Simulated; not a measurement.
Data:

```
CELL_PARAMETERS angstrom
      0.00000     2.76057     2.76057
      2.76057     0.00000     2.76057
      2.76057     2.76057     0.00000
ATOMIC_POSITIONS crystal
  Al 0.00000 0.00000 0.00000
  P  0.75000 0.75000 0.75000
```

The numbers are results of r2SCAN with spin-orbit coupling, rigid bands (plane waves, PAW), not measurements. Condition of this run: hydrostatic pressure -2 GPa (the target of the relaxation). Geometry: cell and atoms relaxed with r2SCAN, then loaded as said.

Task: Predict the electron conductivity mass (n e² τ/σ) at 300 K, by direction if it differs.

Result: 0.34 mₑ.

Task: What conductivity effective mass do dilute holes have at 300 K?

Result: 0.70 mₑ.

Task: And the band gap?

Result: 1.95 eV at this level; semilocal functionals usually fall short of the measured gap.

Rigid bands, one relaxation time for all states, no polarons.
